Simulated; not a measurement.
## (Al,Ga)(P,As): Al7Ga9As9P7

A 32-atom cell of (Al,Ga)(P,As) started in the zinc blende structure, site fractions Al 0.438, Ga 0.562, P 0.438, As 0.562, short-range order -0.02 among the nearest Al/Ga sites and -0.06 among the nearest P/As sites (0 is random, a negative value favours unlike neighbours), space group P1 at the end.

The mixing enthalpy is taken against all four end members (AlP, AlAs, GaP, GaAs) in the zinc blende type, relaxed in the same cell and mesh and weighted by the products of the site fractions. It is not the energy against the most stable mix of end members, since AlP + GaAs lies lower than AlAs + GaP.

All values below come from PBE (plane waves to 420 eV, PAW). Spin–orbit coupling is left out; PBE gaps are too small against experiment. Its k-point mesh 3×3×3, Fermi–Dirac width 0.01 eV.

- volume per atom = 22.36 Å³
- As–Ga bonds (within 1.22 times the sum of covalent radii) = 2.473 Å on average, from 2.460 to 2.499 (22)
- Al–As bonds (within 1.22 times the sum of covalent radii) = 2.468 Å on average, from 2.457 to 2.482 (14)
- Al–P bonds (within 1.22 times the sum of covalent radii) = 2.399 Å on average, from 2.389 to 2.422 (14)
- Ga–P bonds (within 1.22 times the sum of covalent radii) = 2.402 Å on average, from 2.391 to 2.418 (14)
- mixing enthalpy per site of the first mixed sublattice = 14 meV
- departure of the mean lattice parameter from Vegard's line = under 0.15 %, inside the noise of the relaxations
- PBE gap over the mesh and listed points off it = 1.35 eV

```xyz
32
Lattice="-5.6313 5.6315 5.6332 5.6330 -5.6310 5.6344 5.6365 5.6362 -5.6327" Properties=species:S:1:pos:R:3 pbc="T T T"
Al     5.6869     2.8613    -2.7585
Ga     5.5976    -0.0415     0.0326
Ga     5.6459    -2.8247     2.7387
Ga     2.8150     5.6444    -2.8054
Al     0.0474     0.0533     0.0331
Ga     2.8138     2.8129     0.0701
Al     2.8128     0.0058     2.8277
Al     5.5553     2.8093     2.8433
Al     2.8117    -2.7436     5.6199
Ga    -0.0733     5.6409    -0.0138
Ga    -0.0042     2.8236     2.7417
Al     2.8629     5.5991     2.7866
Al     0.0386    -0.0469     5.6655
Ga     2.8104     2.7354     5.6271
Ga    -2.8172     5.6375     2.7517
Ga    -2.7759     2.8549     5.6604
P      1.4330    -1.3704     4.2338
As     7.0222     1.4414     1.4084
As     1.3909     4.2126    -1.4009
As    -1.3693     1.4066     4.2393
P      1.4311     1.4065     1.4331
P      4.2436     4.2143     1.4114
P      4.1938     1.3878     4.2114
As    -4.2329     4.2325     4.2153
P     -1.4228     4.2341     1.3828
As     1.4092     7.0400     1.4139
As     1.4143     4.2047     4.2123
As     4.2311    -4.2067     4.2197
P      1.4058     1.3817     7.0159
As     4.2439     4.2157    -4.2292
As     4.2224     1.4133    -1.4048
P      4.2139    -1.3959     1.4351
```
